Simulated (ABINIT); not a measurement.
```
NbRu3
1.0
    2.77506     0.00000     0.00000
   -1.38753     2.40327     0.00000
    0.00000     0.00000     9.01327
Nb Ru
1 3
Direct
  0.00000   0.00000   0.50000
  0.00000   0.00000   0.00000
  0.33333   0.66667   0.76491
  0.33333   0.66667   0.23509
```

Method: PBEsol, norm-conserving pseudopotentials (PseudoDojo nc-sr-04 PBEsol standard) (plane waves; ABINIT 10.0.3).

The set-up and first iterations of an ABINIT log for NbRu3 (P-6m2, 4 atoms in the cell):

```
 Symmetries : space group P-6 m 2 (#187); Bravais hP (primitive hexag.)

 -outvars: echo values of preprocessed input variables --------
            acell      5.2441029036E+00  5.2441029036E+00  1.7032611862E+01 Bohr
             ecut      4.20044789E+01 Hartree
           enunit           2
              ixc     -116133
         kptrlatt        7    0    0      0    7    0      0    0    2
          kptrlen      3.40652237E+01
            natom           4
            nband          40
            ngfft          32      32     100
             nkpt          16
            nstep          60
             nsym          12
           ntypat           2
           occopt           6
            rprim      1.0000000000E+00  2.2100000000E-08  0.0000000000E+00
                      -5.0000001910E-01  8.6602539280E-01  0.0000000000E+00
                       0.0000000000E+00  0.0000000000E+00  1.0000000000E+00
          spgroup         187
   [... lines left out ...]
            typat      1  2  2  2
             xred      0.0000000000E+00  0.0000000000E+00  5.0000000000E-01
                       0.0000000000E+00  0.0000000000E+00 -1.1102230246E-16
                       3.3333333333E-01  6.6666666667E-01  7.6491000000E-01
                       3.3333333333E-01  6.6666666667E-01  2.3509000000E-01
            znucl       41.00000   44.00000

== DATASET  1 ==================================================================

 Real(R)+Recip(G) space primitive vectors, cartesian coordinates (Bohr,Bohr^-1):
 R(1)=  5.2441029  0.0000001  0.0000000  G(1)=  0.1906904  0.1100951  0.0000000
 R(2)= -2.6220516  4.5415263  0.0000000  G(2)= -0.0000000  0.2201903  0.0000000
 R(3)=  0.0000000  0.0000000 17.0326119  G(3)=  0.0000000  0.0000000  0.0587109
 Unit cell volume ucvol=  4.0565263E+02 bohr^3
 Angles (23,13,12)=  9.00000000E+01  9.00000000E+01  1.20000000E+02 degrees

 getcut: wavevector=  0.0000  0.0000  0.0000  ngfft=  32  32 100
         ecut(hartree)=     42.004   => boxcut(ratio)=   2.01236

12 -116133 2 -1 1660                          pspcod,pspxc,lmax,lloc,mmax
     nproj     2     2     2

12 -116133 2 -1 1584                          pspcod,pspxc,lmax,lloc,mmax
     nproj     2     2     2

   4.66035113E+03                                ecore*ucvol(ha*bohr**3)

_setup2: Arith. and geom. avg. npw (full set) are    5273.663    5273.640
--- !BeginCycle
solver: {iscf: 7, nstep: 60, nline: 4, wfoptalg: 0, }
tolerances: {toldfe: 3.70E-14, }
...

     iter   Etot(hartree)      deltaE(h)  residm     vres2
 ETOT  1  -364.51932718799    -3.645E+02 2.732E-01 1.965E+04
 ETOT  2  -356.86990944770     7.649E+00 3.720E-02 3.436E+05
 ETOT  3  -365.24405118060    -8.374E+00 2.418E-02 9.810E+02
 ETOT  4  -365.12108208243     1.230E-01 2.680E-03 2.322E+03
 ETOT  5  -365.31438459046    -1.933E-01 9.627E-04 2.808E+01
```

Problem. Will this run converge, and how will it end?

Solution. The run ended unconverged after 60 iterations. Only the stopping test failed: toldfe = 3.70E-14 Ha is tighter than the rounding noise of the total energy in double precision, so the test can't be met reliably. The energy itself has settled, with a last change of 1.705E-13 Ha, and is usable at these settings. The log goes on:

```
   [... 51 lines left out ...]
 ETOT 57  -365.31582580837     2.842E-13 7.797E-16 6.737E-24
 ETOT 58  -365.31582580837     5.684E-14 8.662E-16 3.575E-23
 ETOT 59  -365.31582580837    -1.137E-13 2.732E-16 4.979E-24
 ETOT 60  -365.31582580837     1.705E-13 3.036E-16 1.221E-23

 Cartesian components of stress tensor (hartree/bohr^3)
  sigma(1 1)=  4.00442438E-04  sigma(3 2)=  0.00000000E+00
  sigma(2 2)=  4.00442433E-04  sigma(3 1)=  0.00000000E+00
  sigma(3 3)=  4.27673363E-04  sigma(2 1)= -1.29877503E-12
 scprqt:  WARNING -
  nstep=   60 was not enough SCF cycles to converge;
  maximum energy difference=  1.705E-13 exceeds toldfe=  3.700E-14

 ----iterations are completed or convergence reached----

 reduced coordinates (array xred) for    4 atoms
       0.000000000000      0.000000000000      0.500000000000
       0.000000000000      0.000000000000     -0.000000000000
       0.333333333333      0.666666666667      0.764910000000
       0.333333333333      0.666666666667      0.235090000000
 cartesian forces (eV/Angstrom) at end:
    1     -0.00000000000000    -0.00000000000000    -0.00000000000000
    2     -0.00000000000000    -0.00000000000000    -0.00000000000000
    3     -0.00000000000000    -0.00000000000000     0.38034770998931
    4      0.00000000000000     0.00000000000000    -0.38034770998931
 frms,max,avg= 1.5527630E-01 3.8034771E-01   0.000E+00  0.000E+00  0.000E+00 e/A
 length scales=  5.244102903627  5.244102903627 17.032611861754 bohr
   [... lines left out ...]
 Fermi (or HOMO) energy (hartree) =   0.58926   Average Vxc (hartree)=  -0.51690
 Fermi (or HOMO) energy (eV) =  16.03452   Average Vxc (eV)= -14.06563
   [... lines left out ...]
internal            : -3.65315748370712E+02
'-kT*entropy'       : -7.74376613638573E-05
total_energy        : -3.65315825808373E+02
total_energy_eV     : -9.94074916620454E+03
band_energy         : -2.19953829721376E+01
...

-Cartesian components of stress tensor (GPa)         [Pressure= -1.2048E+01 GPa]
- sigma(1 1)=  1.17814213E+01  sigma(3 2)=  0.00000000E+00
- sigma(2 2)=  1.17814212E+01  sigma(3 1)=  0.00000000E+00
- sigma(3 3)=  1.25825826E+01  sigma(2 1)= -3.82112741E-08

 Calculation completed.
```

The starting cell comes from a database of computed structures (which also holds hypothetical and non-ambient phases and stackings), without a prior relaxation at this level.

The run was DFT, PBEsol, plane waves, norm-conserving pseudopotentials (PseudoDojo nc-sr-04 PBEsol standard). Main settings of its input:

- pseudos = [Nb.upf, Ru.upf]
- ecut = 1143 eV
- ixc = -116133
- occopt = 6
- tsmear = 0.00367493 Ha
- ngkpt = 7 7 2
- nshiftk = 1
- shiftk = 0 0 0
- potentials = PseudoDojo nc-sr-04 PBEsol standard
- nband = 40
- kptopt = 1
- nstep = 60
